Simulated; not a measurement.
The starting structures come from a database of crystals and need not be the phases stable at ambient conditions.

 Where the default PAW files enter, the runs use the earlier of the program's two default sets.

Crystal: SiOs (P2_13, not sure to be the ambient phase, 8 atoms a cell, 13.5 Å³ an atom); both levels run on this one cell.

Complex bands along the normal of (001) by the program (plane waves, PAW, no spin-orbit coupling). r2SCAN gives a gap of 0.66 eV and a slowest mid-gap decay of 0.186 1/Å.

Problem. What does PBE give on the same cell, and what does that do to the current through 2 nm?

Solution. Gap 0.55 eV, κ = 0.173 1/Å. The mid-gap transmission through 2 nm changes by exp(2 × 20 × (0.186 − 0.173)) = a factor of 1.7 against r2SCAN.

The program is a quantum-chemistry and plane-wave code.
